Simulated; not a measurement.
**Worked example: self-consistent single point of LiMg (Cm, 6 atoms in the cell) in the unnamed code**

Computed with PBEsol, PAW files made with PBE (plane waves; the unnamed code).

The input file:

Unnamed-code input:
```yaml
crystal:
  lattice:
    - [5.61632500, -1.57374500, 0.00000000]
    - [5.61632500, 1.57374500, 0.00000000]
    - [-2.15494700, 0.00000000, 7.10118700]
  atoms:
    - { symbol: Li, position_ang: [3.76674413, 0.00000000, 1.96738386] }
    - { symbol: Li, position_ang: [6.77376347, 0.00000000, 2.37627021] }
    - { symbol: Li, position_ang: [-0.70252788, -0.00000000, 4.32050419] }
    - { symbol: Mg, position_ang: [0.00896725, -0.00000000, 0.06298753] }
    - { symbol: Mg, position_ang: [2.31833295, -0.00000000, 4.69303246] }
    - { symbol: Mg, position_ang: [6.06660219, 0.00000000, 6.69982791] }
kpoints:
  mp_grid: { grid: [7, 7, 3] }
hamiltonian:
  xc: pbesol
  pseudopotentials: { paw: { folder: ./paw }, kind: paw }
scf:
  occupations: { method: fermi_dirac, width: 0.01 Ry }
output:
  forces: true
  eigenvalues: true
  stress: true
```

Output (repeated stretches shortened):

```
WARN basis.ecutwfc = 420 eV, the default
WARN dft: RAYON_NUM_THREADS=1 ignored (pool sized by the plan → 1); use --threads N
Pseudopotentials: kind: paw
Pseudopotential: Li, paw, valence charge 3
Pseudopotential: Mg, paw, valence charge 10
Crystal: 6 atoms, lattice volume = 125.530 Å³
Basis set: ecut = 420 eV, 2465 PW (Γ), exchange–correlation on 80×80×100 points (8 copies of the dense FFT grid, shifted against one another)
Bands: 26, of which v1, the nominal top of the filled ones, is band 20 counted from 1 (19 counted from 0)
Symmetry: 2 space group operations
Space group: Cm (ITA 8), of the structure as read, at distance tolerance 5.0e-5 Å
k-points: 44 of 147 (time reversal used)
PAW frozen core: Mg, regenerated for the run's functional, and the local potential with it
Initial density: superposition of atomic densities (chi_scale 0.1, normalization cell, long waves kept (reshape's long-wave potential 0.06 eV rms))
Initial wavefunctions: pseudopotential atomic-orbital guess
Eigensolver: davidson
Functional: x = pbesol(κ = 0.804, μ = 0.12345679012345678), c = pbesol(β = 0.046)
SCF iter   1: F=—  HF=-6346.220851 eV  |F-HF|=—  |Δ(HF+E_count)|=         —  Δρ=1.97e-2  dr2=3.67e0  ethr=3.10e-3  ⟨swp⟩=7.0  Hψ=5264  notcnv=0
all-band conjugate gradients solve this SCF's bands
preconditioner: auto → Kerker (q_TF=auto, 2.245 Å⁻¹)
SCF iter   2: F=—  HF=-6345.778461 eV  |F-HF|=—  |Δ(HF+E_count)|=   4.42e-1  Δρ=1.32e-2  dr2=1.60e0  ethr=3.10e-3  ⟨swp⟩=2.0  Hψ=1719  notcnv=0  defer=1
SCF iter   3: F=—  HF=-6345.430145 eV  |F-HF|=—  |Δ(HF+E_count)|=   3.48e-1  Δρ=2.03e-3  dr2=1.15e-2  ethr=3.10e-3  ⟨swp⟩=2.8  Hψ=1742  notcnv=0  defer=1
SCF iter   4: F=—  HF=-6345.428107 eV  |F-HF|=—  |Δ(HF+E_count)|=   2.04e-3  Δρ=8.19e-4  dr2=1.56e-3  ethr=2.96e-5  ⟨swp⟩=2.4  Hψ=1785  notcnv=0  defer=1
SCF iter   5: F=—  HF=-6345.427904 eV  |F-HF|=—  |Δ(HF+E_count)|=   2.03e-4  Δρ=1.61e-4  dr2=8.06e-5  ethr=4.00e-6  ⟨swp⟩=1.1  Hψ=1151  notcnv=0  defer=1
SCF iter   6: F=—  HF=-6345.427914 eV  |F-HF|=—  |Δ(HF+E_count)|=   1.02e-5  Δρ=2.85e-5  dr2=2.03e-6  ethr=2.07e-7  ⟨swp⟩=2.1  Hψ=1385  notcnv=0  defer=1
SCF iter   7: F=—  HF=-6345.427913 eV  |F-HF|=—  |Δ(HF+E_count)|=   2.85e-7  Δρ=8.18e-6  dr2=1.96e-7  ethr=5.19e-9  ⟨swp⟩=2.1  Hψ=1789  notcnv=0  defer=1
SCF iter   8: F=-6345.427913 eV  HF=-6345.427913 eV  |F-HF|=4.00e-9  |Δ(HF+E_count)|=   4.62e-8  Δρ=1.73e-6  dr2=6.33e-9  ethr=2.56e-10  ⟨swp⟩=5.9  Hψ=4759  notcnv=0
SCF 1 converged in 8 iterations: F = -6345.427913 eV  dr2 = 6.33e-9
SCF converged after 8 iterations
Free energy (F): -6345.427913 eV
Harris-Foulkes:  -6345.427913 eV  (|F-HF|=4.00e-9)
Internal energy: -6345.267143 eV  (E = F + TS)
E sigma→0 (E₀):  -6345.347528 eV
Entropy (-TS):   -0.160770 eV (-26.795 meV/atom)
Fermi energy:    3.487859 eV
--- Per-component energies (eV) ---
  E_band       = -1374.171338
  E_kinetic    = 254.925769
  E_local      = -6215.131170  (includes V_loc(G=0)·N_el)
  E_nonlocal   = 529.307836
  E_hartree    = 2182.891123
  E_xc         = -101.726308
  E_vxc        = -131.862227  (∫ρ·V_xc dr)
  E_paw        = -937.870753  (= ΣΔE_a)
  E_vpaw       = -177.193003  (= ΣTr[D̂ρ^β])
  E_aug_tail   = 0.000335  (compensation charges beyond the density's cutoff)
  E_ewald      = -2057.840562
  E_core_change = 0.176587  (= ΣΔE_core)
  E_smearing   = -0.160770  (= −TS)
  E_closure    = -0.000000  (closes the sum)
  Σ components = -6345.427913   (vs F -6345.427913, Δ=0.00e0)
--- Forces (eV/Å), atoms counted from 1 ---
  atom   1  Li    -0.00933469     0.00000000    -0.05166624
  atom   2  Li     0.03672777     0.00000000     0.03027716
  atom   3  Li    -0.04081184    -0.00000000    -0.00610619
  atom   4  Mg    -0.01498077    -0.00000000     0.04029414
  atom   5  Mg     0.02671911    -0.00000000     0.07209418
  atom   6  Mg     0.00167764     0.00000000    -0.08489245
  max |Σ_I F_I| component: 2.78e-6 eV/Å
--- Stress (GPa, compression-positive) ---
        0.546186       0.000000       0.062626
        0.000000      -0.079434       0.000000
        0.062626       0.000000      -0.135786
  P = ⅓ Tr σ = 0.1103 GPa (1.103 kbar)
  The stress holds the Pulay correction. Without it, at fixed plane waves, as pw.x and ABINIT print it: P = 0.1069 GPa
--- Band table (eV; the first three rows and the last of 44) ---
  k-point 0: bands = ["-71.9948", "-71.9665", "-71.9393", "-42.2905", "-42.2804", "-42.2728", "-38.9428", "-38.9381", "-38.9230", "-38.9183", "-38.9092", "-38.8944", "-38.8806", "-38.8741", "-38.8721", "-2.3822", "0.3519", "1.2523", "2.2543", [...]
  k-point 1: bands = ["-71.9948", "-71.9665", "-71.9393", "-42.2905", "-42.2804", "-42.2728", "-38.9428", "-38.9381", "-38.9230", "-38.9183", "-38.9092", "-38.8944", "-38.8806", "-38.8741", "-38.8721", "-2.2708", "-0.4323", "2.0035", "2.2315", [...]
  k-point 2: bands = ["-71.9946", "-71.9662", "-71.9391", "-42.2892", "-42.2795", "-42.2723", "-38.9424", "-38.9375", "-38.9270", "-38.9176", "-38.9087", "-38.8982", "-38.8804", "-38.8760", "-38.8740", "-2.0613", "0.6336", "1.5221", "2.0578", [...]
  k-point 43: bands = ["-71.9946", "-71.9662", "-71.9392", "-42.2885", "-42.2779", "-42.2746", "-38.9423", "-38.9373", "-38.9269", "-38.9155", "-38.9052", "-38.8986", "-38.8822", "-38.8783", "-38.8754", "-1.1046", "-0.6486", "0.6499", "1.6704", [...]
```

The run converged in 8 iterations.

The starting cell comes from a database of computed structures (which also holds hypothetical and non-ambient phases and stackings), without a prior relaxation at this level. The unnamed code's pressure includes its estimate of the finite-basis (Pulay) stress.
